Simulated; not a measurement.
Cell of (ZnS)5/(ZnSe)7 zinc blende (110) superlattice on ZnSe, with its geometry taken from a PBE run:

```
CELL_PARAMETERS angstrom
      4.05397     0.00000     0.00000
      0.00000     5.73216     0.00000
      0.00000     0.00000    23.51626
ATOMIC_POSITIONS crystal
  Zn 0.00000 0.01316 0.00027
  S  0.50000 0.24830 0.99948
  Zn 0.50000 0.51102 0.07844
  S  0.00000 0.75036 0.07879
  Zn 0.00000 0.01041 0.15801
  S  0.50000 0.25090 0.15801
  Zn 0.50000 0.51102 0.23757
  S  0.00000 0.75036 0.23723
  Zn 0.00000 0.01316 0.31574
  S  0.50000 0.24830 0.31654
  Zn 0.50000 0.49307 0.39801
  Se 0.00000 0.74745 0.39951
  Zn 0.00000 0.99568 0.48594
  Se 0.50000 0.24676 0.48523
  Zn 0.50000 0.49604 0.57162
  Se 0.00000 0.74600 0.57197
  Zn 0.00000 0.99652 0.65801
  Se 0.50000 0.24648 0.65801
  Zn 0.50000 0.49604 0.74439
  Se 0.00000 0.74600 0.74405
  Zn 0.00000 0.99568 0.83007
  Se 0.50000 0.24676 0.83078
  Zn 0.50000 0.49307 0.91801
  Se 0.00000 0.74745 0.91650
```

All values below come from r2SCAN (plane waves to 500 eV, PAW). Scalar-relativistic, without spin–orbit coupling. Its k-point mesh 6×4×1, Fermi–Dirac width 0.01 eV.

Task: Give the plane-averaged electrostatic potential energy of an electron along the normal (the smooth PAW potential), about its mean over the cell.

Result: 
```
z (Å)   V (eV)
------  ------
0.000    -3.01
0.261    -2.32
0.523    -0.20
0.784     2.24
1.045     2.34
1.306    -0.07
1.568    -2.27
1.829    -3.06
2.090    -2.46
2.352    -0.44
2.613     2.12
2.874     2.62
3.136     0.37
3.397    -2.00
3.658    -3.01
3.919    -2.62
4.181    -0.80
4.442     1.81
4.703     2.77
4.965     0.75
5.226    -1.74
5.487    -2.97
5.748    -2.80
6.010    -1.19
6.271     1.41
6.532     2.72
6.794     0.98
7.055    -1.55
7.316    -2.88
7.577    -2.79
7.839    -1.29
8.100     1.34
8.361     3.05
8.623     1.79
8.884    -0.28
9.145    -1.58
9.407    -1.92
9.668    -1.24
9.929     0.30
10.190    2.42
10.452    3.29
10.713    1.56
10.974   -0.40
11.236   -1.59
11.497   -1.84
11.889   -0.32
12.150    1.72
12.411    3.29
12.673    2.08
12.934   -0.03
13.195   -1.43
13.457   -1.89
13.718   -1.33
13.979    0.14
14.240    2.25
14.502    3.25
14.763    1.55
15.024   -0.42
15.286   -1.61
15.547   -1.84
15.808   -1.05
16.069    0.60
16.331    2.72
16.592    3.02
16.853    1.02
17.115   -0.78
17.376   -1.77
17.637   -1.76
17.898   -0.75
18.160    1.10
18.421    3.08
18.682    2.65
18.944    0.50
19.205   -1.12
19.466   -1.85
19.728   -1.55
19.989   -0.30
20.250    1.69
20.511    3.32
20.773    2.30
21.034    0.19
21.295   -1.30
21.557   -1.93
21.818   -1.53
22.079   -0.18
22.340    1.91
22.602    3.03
22.863    1.18
23.124   -1.42
23.386   -2.83
```
